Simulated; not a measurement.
A set of cells, compared by their band gap.

Cell A: SiO2 (quartz, P3₁21), 9 atoms in the cell, k-point mesh 12×12×6 on the run's own vectors.
O2Si has the trigonal space group P3₁21 (No. 152), Pearson symbol hP9. Conventional cell: a = b = 5.017 Å, c = 5.507 Å, α = β = 90.00°, γ = 120.00°. Si on 3a has 4 O at 1.626–1.629 Å (tetrahedral). O on 6c is surrounded by 2 Si at 1.626–1.629 Å (bent). (Neighbours: up to the widest gap in distance over summed covalent radii, below 1.35, at either atom.)

Cell B: HfO2 (P2₁/c), 12 atoms in the cell, k-point mesh 8×8×8 on the run's own vectors.
```
CELL_PARAMETERS angstrom
      5.16189     0.00000    -0.00526
      0.00000     5.21221     0.00000
     -0.89318     0.00000     5.27783
ATOMIC_POSITIONS crystal
  Hf 0.27574 0.45712 0.70839
  Hf 0.72426 0.54288 0.29161
  Hf 0.72426 0.95712 0.79161
  Hf 0.27574 0.04288 0.20839
  O  0.44918 0.74282 0.97664
  O  0.55082 0.25718 0.02336
  O  0.55082 0.24282 0.52336
  O  0.44918 0.75718 0.47664
  O  0.06709 0.32854 0.34853
  O  0.93291 0.67146 0.65147
  O  0.93291 0.82854 0.15147
  O  0.06709 0.17146 0.84853
```

Plane-wave PAW calculations with the program, its PAW set soft_1, cutoff 420 eV, 500 eV for r2SCAN. The structures are at rest with PBE; other levels are single points on them. Neutral cells; Fermi-Dirac smearing of at most 0.05 eV in the solids, energies taken to zero width. The lattices are those relaxed with PBE, so at other levels the solids can be strained, which adds to the spread. No structure search was made; lower ones may exist. The runs are scalar-relativistic, without spin-orbit coupling. A dispersion term ran beside these levels; it doesn't touch the electrons. Gaps are highest filled to lowest empty Kohn-Sham level on the run's k-point mesh, states of defects and surfaces included; edges off the mesh make the true gap smaller, and under 0.08 eV counts as none; a gap is called direct where the least direct separation is within 0.02 eV of it.

Give the band gap (eV) at the level PBE, cell by cell.


```csv
cell,PBE
A,5.69 (indirect)
B,4.04 (indirect)
```

With PBE the value of A exceeds that of B by 1.65 eV.

How do the other levels compare?


```csv
cell,r2SCAN
A,6.33 (indirect)
B,4.54 (indirect)
```

With r2SCAN the value of A exceeds that of B by 1.79 eV.
